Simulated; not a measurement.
Surface: Si(100) 2x1 dimer surface, one row of 4 dimers, 5 layers, bottom layer H-capped and fixed, every top atom capped by H; cell 7.7 x 15.3 Å; two neighbouring H replaced by OH; about 5 Å thick over the host's atoms, 24 atoms held; the lower dihydride is canted and the layers over it are shifted sideways by a few tenths of an Å, alike in all states. Computed with PBE-D3(BJ) (plane waves to 420 eV, PAW). Sampling: 2x1x1 k points. The slab states were run without spin polarisation. Results hold for this slab, coverage and mesh. Energies are static: no zero-point or thermal part.

End point of the saddle search for this step: BCl3 exchanges a ligand with a surface O-H group and HCl forms. Atoms near the reaction:

```
atom    x (Å)  y (Å)   z (Å)
------  -----  -----  ------
Si(34)  4.066  8.307   7.484
O(62)   4.381  8.301   9.173
H(63)   3.609  8.291  10.260
O(64)   1.529  8.342   9.248
H(65)   8.345  8.635   9.632
B(a0)   5.500  8.222  10.068
Cl(a1)  4.083  8.222  11.687
Cl(a2)  6.430  6.689  10.075
Cl(a3)  6.499  9.737  10.192
```

**Question.** Which atoms move along the unstable mode, and how sharp is the barrier?

**Answer.** 
```tsv
atom	x	y	z (unit mode)
H(63)	-0.17	-0.06	0.73
B(a0)	0.13	0.02	-0.42
O(62)	0.27	0.02	-0.24
Cl(a1)	-0.32	0.01	-0.04
```
The curvature along the mode is -8.5 eV/Å^2 (its overall sign is arbitrary for the vector); the point lies 0.97 eV over the start.
